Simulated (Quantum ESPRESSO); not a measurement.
# Worked example: self-consistent single point of YHg₂ (P6/mmm, 3 atoms in the cell) in Quantum ESPRESSO

Method of the run: PBEsol, GBRV 1.5 ultrasoft (PBESOL) pseudopotentials (plane waves; Quantum ESPRESSO).

The input file:

```fortran
&control
    calculation = 'scf',
    outdir = './tmp',
    pseudo_dir = './',
    tprnfor = .true.,
    tstress = .true.,
/
&system
    ibrav = 0,
    nat = 3,
    ntyp = 2,
    ecutwfc = 40,
    ecutrho = 320,
    occupations = 'smearing',
    smearing = 'fd',
    degauss = 0.0099958,
/
&electrons
    conv_thr = 1.0e-11,
    mixing_beta = 0.7,
/
ATOMIC_SPECIES
Y     88.9058  y_pbesol_v1.4.uspp.F.UPF
Hg   200.5920  hg_pbesol_v1.uspp.F.UPF
ATOMIC_POSITIONS crystal
Y     0.00000000    0.00000000    0.00000000
Hg    0.33333333    0.66666667    0.50000000
Hg    0.66666667    0.33333333    0.50000000
K_POINTS automatic
9 9 11  0 0 0
CELL_PARAMETERS bohr
   9.07358080     0.00000000     0.00000000
  -4.53679040     7.85795147     0.00000000
   0.00000000     0.00000000     6.49053461
```

Output (repeated stretches shortened):

```
     Message from routine setup:
     using ibrav=0 with symmetry is DISCOURAGED, use correct ibrav instead
     G-vector sticks info
     --------------------
     sticks:   dense  smooth     PW     G-vecs:    dense   smooth      PW
     Sum        1813     913    271                44749    15831    2649

     bravais-lattice index     =            0
     lattice parameter (alat)  =       9.0736  a.u.
     unit-cell volume          =     462.7735 (a.u.)^3
     number of atoms/cell      =            3
     number of atomic types    =            2
     number of electrons       =        35.00
     number of Kohn-Sham states=           22
     kinetic-energy cutoff     =      40.0000  Ry
     charge density cutoff     =     320.0000  Ry
     scf convergence threshold =      1.0E-11
     mixing beta               =       0.7000
     number of iterations used =            8  plain     mixing
     Exchange-correlation= SLA  PW   PSX  PSC
                           (   1   4  10   8   0   0   0)

     crystal axes: (cart. coord. in units of alat)
               a(1) = (   1.000000   0.000000   0.000000 )
               a(2) = (  -0.500000   0.866025   0.000000 )
               a(3) = (   0.000000   0.000000   0.715322 )

     reciprocal axes: (cart. coord. in units 2 pi/alat)
               b(1) = (  1.000000  0.577350 -0.000000 )
               b(2) = (  0.000000  1.154701  0.000000 )
               b(3) = (  0.000000 -0.000000  1.397971 )

     ./y_pbesol_v1.4.uspp.F.UPF
     Pseudo is Ultrasoft + core correction, Zval = 11.0
     Using radial grid of  885 points,  6 beta functions with:
     Q(r) pseudized with  8 coefficients,  rinner =    1.200   1.200   1.200
                                                       1.200   1.200

     ./hg_pbesol_v1.uspp.F.UPF
     Pseudo is Ultrasoft + core correction, Zval = 12.0
     Using radial grid of  985 points,  6 beta functions with:
     Q(r) pseudized with  8 coefficients,  rinner =    2.000   2.000   2.000
                                                       2.000   2.000

     atomic species   valence    mass     pseudopotential
     Y                11.00    88.90580     Y ( 1.00)
     Hg               12.00   200.59200     Hg( 1.00)

     24 Sym. Ops., with inversion, found

   Cartesian axes

     site n.     atom                  positions (alat units)
         1        Y      tau(   1) = (   0.0000000   0.0000000   0.0000000  )
         2        Hg     tau(   2) = (  -0.0000000   0.5773503   0.3576611  )
         3        Hg     tau(   3) = (   0.5000000   0.2886751   0.3576611  )

     number of k points=    72  Fermi-Dirac smearing, width (Ry)=  0.0100
                       cart. coord. in units 2pi/alat
        k(    1) = (   0.0000000   0.0000000   0.0000000), wk =   0.0022447
        k(    2) = (   0.0000000   0.0000000   0.1270883), wk =   0.0044893
        k(    3) = (   0.0000000   0.0000000   0.2541766), wk =   0.0044893
   [... 69 lines left out ...]

     Dense  grid:    44749 G-vectors     FFT dimensions: (  54,  54,  40)

     Smooth grid:    15831 G-vectors     FFT dimensions: (  40,  40,  27)

     Initial potential from superposition of free atoms

     starting charge      34.9958, renormalised to      35.0000

     Self-consistent Calculation

     iteration #  1     ecut=    40.00 Ry     beta= 0.70
     Davidson diagonalization with overlap
     ethr =  1.00E-02,  avg # of iterations =  2.8

     Threshold (ethr) on eigenvalues was too large:
     Diagonalizing with lowered threshold

     Davidson diagonalization with overlap
     ethr =  5.28E-04,  avg # of iterations =  3.9

     total energy              =    -307.71162792 Ry
     estimated scf accuracy    <       0.22309677 Ry

     iteration #  2     ecut=    40.00 Ry     beta= 0.70
     Davidson diagonalization with overlap
     ethr =  6.37E-04,  avg # of iterations =  5.0

     total energy              =    -307.76246296 Ry
     estimated scf accuracy    <       0.37262999 Ry

     iteration #  3     ecut=    40.00 Ry     beta= 0.70
     Davidson diagonalization with overlap
     ethr =  6.37E-04,  avg # of iterations =  2.7

     total energy              =    -307.82378019 Ry
     estimated scf accuracy    <       0.00337008 Ry

   [... 7 blocks of this kind left out ...]

     iteration # 11     ecut=    40.00 Ry     beta= 0.70
     Davidson diagonalization with overlap
     ethr =  4.58E-13,  avg # of iterations =  2.1

     total energy              =    -307.82756816 Ry
     estimated scf accuracy    <          1.9E-10 Ry

     iteration # 12     ecut=    40.00 Ry     beta= 0.70
     Davidson diagonalization with overlap
     ethr =  4.58E-13,  avg # of iterations =  3.3

     End of self-consistent calculation

          k = 0.0000 0.0000 0.0000 (  1999 PWs)   bands (ev):

   -29.9380  -9.9711  -9.9711  -9.7228   3.7628   4.8792   5.2494   5.2494
     5.5075   5.5075   5.6156   5.6156   5.7542   6.3083   6.3083  12.1321
    12.1321  12.9369  13.5424  16.6001  16.6001  17.7870

          k = 0.0000 0.0000 0.1271 (  1963 PWs)   bands (ev):

   -29.9350  -9.9668  -9.9668  -9.7615   3.8395   4.9774   5.2454   5.2454
     5.4634   5.4634   5.6036   5.6036   5.8317   6.2924   6.2924  12.2943
    12.2943  13.1036  13.6098  16.1094  16.1094  17.1551

   [... 70 blocks of this kind left out ...]

     the Fermi energy is    13.1126 ev

!    total energy              =    -307.82756816 Ry
     estimated scf accuracy    <          3.0E-13 Ry
     smearing contrib. (-TS)   =      -0.00779549 Ry
     internal energy E=F+TS    =    -307.81977267 Ry

     The total energy is F=E-TS. E is the sum of the following terms:
     one-electron contribution =     -27.79505029 Ry
     hartree contribution      =      43.16251940 Ry
     xc contribution           =    -104.77320542 Ry
     ewald contribution        =    -218.41403635 Ry

     convergence has been achieved in  12 iterations

     Forces acting on atoms (cartesian axes, Ry/au):

     atom    1 type  1   force =     0.00000000   -0.00000000    0.00000000
   [... zero for the other atoms too ...]

     Total force =     0.000000     Total SCF correction =     0.000000

          total   stress  (Ry/bohr**3)                   (kbar)     P=       10.19
   0.00009676  -0.00000000   0.00000000           14.23       -0.00        0.00
  -0.00000000   0.00009676  -0.00000000           -0.00       14.23       -0.00
   0.00000000  -0.00000000   0.00001432            0.00       -0.00        2.11

   JOB DONE.
```

The run converged in 12 iterations.

The starting cell comes from a database of computed structures (which also holds hypothetical and non-ambient phases and stackings), without a prior relaxation at this level. Its lattice was rescaled by a random factor within 2.5 % of one.

Cost on one core of a shared machine: roughly 2 min.
